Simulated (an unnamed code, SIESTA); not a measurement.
# One structure in several programs: CaNi₅ (P1, 6 atoms in the cell)

Self-consistent single point, at a second geometry (atoms moved at random). First geometry:

```
CELL_PARAMETERS angstrom
      4.87494     0.00000     0.00000
     -2.43747     4.22182     0.00000
      0.00000     0.00000     3.89507
ATOMIC_POSITIONS crystal
  Ca 0.00000 0.00000 0.00000
  Ni 0.50000 0.00000 0.50000
  Ni 0.50000 0.50000 0.50000
  Ni 0.00000 0.50000 0.50000
  Ni 0.33333 0.66667 0.00000
  Ni 0.66667 0.33333 0.00000
```
Moments meant for the start (each program seeds them in its own way; μB, in the order of the atoms Ca Ni Ni Ni Ni Ni): 0.0 2.0 2.0 2.0 2.0 2.0.

Second geometry:
```
CaNi5
1.0
    4.87494     0.00000     0.00000
   -2.43747     4.22182     0.00000
    0.00000     0.00000     3.89507
Ca Ni
1 5
Direct
  0.01012   0.00179   0.01196
  0.49902   0.99698   0.49152
  0.49495   0.49794   0.49651
  0.99277   0.49627   0.51367
  0.34980   0.67595   0.99084
  0.65334   0.33109   0.99549
```
Moments meant for the start (each program seeds them in its own way; μB, in the order of the atoms Ca Ni Ni Ni Ni Ni): 0.0 2.0 2.0 2.0 2.0 2.0.

Shared settings, as the unnamed code writes them: kpoints.mp_grid.grid = 5 5 6; scf.occupations.method = fermi_dirac; scf.occupations.width = 0.1 eV. Potentials and cutoffs stand in the table.

```json
[
 {"code": "unnamed code", "model": "PBEsol, default PAW files made with PBE", "ΔF from the first geometry (meV/atom)": "9.5", "pressure (GPa)": "-1.82", "largest force (eV/Å)": "0.562", "size of the net moment (μB/atom)": "0.30", "cutoff": "420 eV"},
 {"code": "SIESTA", "model": "GGA PBEsol, numerical atomic orbitals TZP, PseudoDojo PBEsol standard norm-conserving potentials (rewritten from UPF to PSML)", "ΔF from the first geometry (meV/atom)": "12.8", "pressure (GPa)": "-1.15", "largest force (eV/Å)": "0.681", "size of the net moment (μB/atom)": "0.36", "cutoff": "grid 400 Ry"}
]
```

Size of the force on each atom (eV/Å): Sizes of forces hide their directions.

```json
[
 {"code": "unnamed code", "Ca1": "0.350", "Ni2": "0.169", "Ni3": "0.079", "Ni4": "0.562", "Ni5": "0.415", "Ni6": "0.344"},
 {"code": "SIESTA", "Ca1": "0.681", "Ni2": "0.263", "Ni3": "0.146", "Ni4": "0.486", "Ni5": "0.415", "Ni6": "0.595"}
]
```

In both programs the nickel moments shrank from 2.0 μB at the start to a small part of it, as in a weak itinerant ferromagnet. No other magnetic order was tried.

The spread over the programs that give each value: ΔF from the first geometry within 3.3 meV/atom; pressure within 0.67 GPa; largest force within 0.119 eV/Å; size of the net moment within 0.06 μB/atom.

SIESTA uses small atom-centred bases, whose incompleteness enters pressures, forces and empty levels differently from a plane-wave cutoff. The unnamed code's pressure is given at a fixed set of plane waves, as the other plane-wave codes print theirs; with its correction for the finite basis it is -1.79 GPa.

The starting cell comes from a database of computed structures (which also holds hypothetical and non-ambient phases and stackings), without a prior relaxation at this level. For this run, on top of that: atoms moved at random.

Keys are those of the unnamed code.
